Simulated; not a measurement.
**A computed series for YSe: element substitutions**

The parent structure is YSe in the rock salt structure (space group Fm-3m, No. 225; a = 5.7602 Å).

Each row replaces one element on all its sites; cell and atoms are relaxed.

Method: DFT with r2SCAN, PAW potentials and a 500 eV plane-wave cutoff, no spin-orbit coupling.

| change | lattice parameter a | band gap |
|---|---|---|
| base | 5.760 Å | zero |
| Y → Mg | 5.472 Å | 2.48 eV |
| Se → Pt | 5.737 Å | zero |
| Se → Os | 5.690 Å | zero |

Stability against distortions was not tested. As relaxed here, YPt and YOs are hypothetical phases, not in the database extracts checked. The final runs are not spin-polarised. An odd electron count without spin: YSe, YPt and YOs. YOs has a high density of states at the Fermi level and may be magnetic at this level.
